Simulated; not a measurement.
Gap of wurtzite InP, (11-20) cell, strained to CdSe (InP held in this type, which need not be the stable form; held in plane at the lattice of CdSe), on one geometry relaxed at PBE.

Levels used, each named beside its values: r2SCAN (plane waves to 500 eV, PAW); HSE06 (plane waves to 420 eV, PAW). Geometries and values that name no level are of the first. No spin–orbit coupling. Its k-point mesh 4×5×8, Fermi–Dirac width 0.01 eV. HSE06 ran on meshes of its own (3×3×5); its edges and gaps are taken over the mesh and over extra points off it, mostly where PBE has its edges.

| level | gap (eV) |
|---|---|
| r2SCAN | ? |
| HSE06 | 0.61 |

**Question.** Some entries are withheld; supply them.

**Answer.** 
- r2SCAN, gap (eV): 0.32
